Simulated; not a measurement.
SnSe (model structure, within 0.1 Å of Fm-3m, No. 225, 2 atoms in the cell), treated with PBEsol (PAW).

Settings: plane-wave cutoff 500 eV, 12×12×12 k mesh, Fermi–Dirac smearing 0.05 eV, scalar-relativistic PAW data made under PBE.

Cell (relaxed at this level):

Space group Fm-3m (No. 225); a = 5.950 Å, b = 5.950 Å, c = 5.950 Å, α = 90.00°, β = 90.00°, γ = 90.00°

| atom | site | symmetry | x | y | z |
|---|---|---|---|---|---|
| Sn | 4a | m-3m | 0.0000 | 0.0000 | 0.0000 |
| Se | 4b | m-3m | 0.5000 | 0.5000 | 0.5000 |
(The calculation used a cell of 2 atoms; values per cell refer to that cell.)

### Question
Predict the band gap.

### Answer

- band gap: 0.33 eV (on the SCF k mesh)

Spin–orbit coupling is not included.

Computed values are for the static lattice.

A model structure was made by putting elements into a prototype or built by hand; it is no filed structure, need not be a known phase, and can be a saddle point held by its symmetry.
